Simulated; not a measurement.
The reference is InP in the zinc blende structure (space group F-43m, No. 216; a = 5.9595 Å).

(Cell as relaxed with PBE.)

Levels (PAW): PBE (420 eV, no spin-orbit coupling); r2SCAN (500 eV, no spin-orbit coupling).

Each level relaxes its own structure.

```
base                      PBE    r2SCAN
-------------------  --------  --------
volume per atom      26.46 Å³  25.76 Å³
lattice parameter a   5.960 Å   5.907 Å
band gap              0.44 eV   1.03 eV
```

One thing is altered: every In is replaced by Al; the structure is relaxed again.

```json
[
 {"quantity": "gap character", "PBE": "indirect, Γ → X", "r2SCAN": "…"},
 {"quantity": "shortest interatomic distance", "PBE": "2.385 Å", "r2SCAN": "…"},
 {"quantity": "shift of the gap caused by the change", "PBE": "+1.19 eV", "r2SCAN": "…"},
 {"quantity": "smallest direct gap", "PBE": "3.09 eV", "r2SCAN": "…"}
]
```

Problem. What does r2SCAN give?

Solution. 
- gap character, r2SCAN: indirect, Γ → X
- shortest interatomic distance, r2SCAN: 2.372 Å
- shift of the gap caused by the change, r2SCAN: +0.90 eV
- smallest direct gap, r2SCAN: 3.91 eV

PBE's shortest interatomic distance lies 0.013 Å above r2SCAN's (0.5 %); PBE's shift of the gap caused by the change lies 0.29 eV above r2SCAN's; PBE's smallest direct gap lies 0.82 eV below r2SCAN's; the two agree on the gap character. Neither level is exact; r2SCAN is the comparison here, not a measurement.

Stability against distortions was not tested.
